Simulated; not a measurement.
zinc blende GaAs, (001) cell, strained to GaAs -3.0% (held in plane at the lattice of GaAs strained by -3 %): strain -2.97 and -2.97 % in plane, +2.38 % along the normal after relaxing.

```xyz
4
Lattice="3.9422 0.0000 0.0000 0.0000 3.9422 0.0000 0.0000 0.0000 5.8823" Properties=species:S:1:pos:R:3 pbc="T T T"
Ga     0.0000     0.0000     0.0000
As     1.9711     0.0000     1.4706
Ga     1.9711     1.9711     2.9411
As     0.0000     1.9711     4.4117
```

Levels used, each named beside its values: PBE (plane waves to 420 eV, PAW); r2SCAN (plane waves to 500 eV, PAW); PBE with spin-orbit coupling (plane waves to 420 eV, PAW); HSE06 (plane waves to 420 eV, PAW); HSE06 with spin-orbit coupling (plane waves to 420 eV, PAW). Geometries and values that name no level are of the first. Values not marked SOC have no spin–orbit coupling; PBE gaps are too small against experiment. Its k-point mesh 8×8×5, Fermi–Dirac width 0.01 eV. HSE06 ran on meshes of its own (5×5×4, 4×4×3); its edges and gaps are taken over the mesh and over extra points off it, mostly where PBE has its edges.

All levels ran on one geometry.

```csv
level,mesh,gap (eV),valence edge over the mean potential (eV),conduction edge (eV)
PBE,8×8×5,0.30,1.96,2.25
r2SCAN,8×8×5,0.78,1.71,2.50
HSE06,5×5×4,1.18,1.56,2.73
PBE+SOC,8×8×5,0.19,2.06,2.25
HSE06+SOC,4×4×3,1.08,1.68,2.75
```
